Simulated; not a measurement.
## CdIn2Te4, pressure series

Base system: CdIn2Te4 (space group I-4, No. 82).

```
CdIn2Te4
1.0
   -3.11691     3.11691     6.20999
    3.11691    -3.11691     6.20999
    3.11691     3.11691    -6.20999
Cd In Te
1 2 4
Direct
  0.00000   0.00000   0.00000
  0.50000   0.50000   0.00000
  0.75000   0.25000   0.50000
  0.36157   0.41904   0.50245
  0.58096   0.08341   0.94253
  0.91659   0.85912   0.49755
  0.14088   0.63843   0.05747
```

Cell and atoms are relaxed at each pressure.

Method: PBEsol, no SOC.

| change | c/a ratio | band gap | lattice parameter a |
|---|---|---|---|
| base | 1.992 | 0.80 eV | 6.234 Å |
| pressure 0.9 GPa | 1.998 | 0.78 eV | 6.163 Å |
| pressure 2.1 GPa | 2.003 | 0.75 eV | 6.089 Å |
| pressure 4.5 GPa | 2.008 | 0.64 eV | 5.977 Å |

With Te present, leaving out spin-orbit coupling can change the band edges. Load acts through the strain it causes; cell and atoms are relaxed under it. No phonon test of stability was made.
